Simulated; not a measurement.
The reference is YN in the rock salt structure (space group Fm-3m, No. 225; a = 4.856 Å).

The other end (x = 1) is RbN in the rock salt structure (space group Fm-3m, No. 225; ferromagnetic; a hypothetical phase, not in the database extracts checked): 25.82 Å³/atom, gap zero; this end may not be an ambient phase.

Computed with PBEsol, no spin-orbit coupling.

For the base:

The band gap is 0.08 eV.

It is then changed as follows: Rb replaces 75.0 % of the Y, ordered in a cell of 8 atoms (starting symmetry Cmmm) and fully relaxed without spin polarisation. On relaxing it leaves the rock salt structure: half of the N atoms pair up into N–N bonds of 1.20 Å.

Starting cell:

```yaml
crystal:
  lattice:
    - [0.00000, -2.84156, -2.84156]
    - [-5.68312, 2.84156, -2.84156]
    - [5.68312, 2.84156, -2.84156]
  atoms:
    - { symbol: N, position: [0.00000, 0.00000, 0.00000] }
    - { symbol: N, position: [0.50000, 0.00000, 0.50000] }
    - { symbol: N, position: [0.50000, 0.50000, 0.00000] }
    - { symbol: N, position: [0.00000, 0.50000, 0.50000] }
    - { symbol: Rb, position: [0.00000, 0.75000, 0.25000] }
    - { symbol: Rb, position: [0.50000, 0.75000, 0.75000] }
    - { symbol: Rb, position: [0.50000, 0.25000, 0.25000] }
    - { symbol: Y, position: [0.00000, 0.25000, 0.75000] }
```

Problem. What does the calculation give for the energy of the relaxed cell against the same mix of the two rock salt ends?

Solution. The energy comes out as -0.45 eV/atom, which includes the forming of N–N bonds and so is no mixing energy of a rock salt alloy (to 0.01 eV only: unlike meshes or grids) (against an end that may be hypothetical).

Problem. Predict the new band gap.

Solution. The band gap changes from 0.08 eV to zero, in the collapsed structure and without spin polarisation; a magnetic state, which could have a gap, isn't ruled out.

The magnetic state is the one reached from the starting moments; the real material's order can differ, and small cells can't hold many antiferromagnetic ones. Each cell is one ordered arrangement of few atoms, which overstates ordering effects compared with a random alloy. Stability against distortions was not tested. Spin-polarised in the final run: RbN; the other runs are not. Under x(Rb) = 0.75, 8 atoms, Cmmm the cell changed shape so far that it is another structure. The zero or small gap of YN can change with the level of theory.
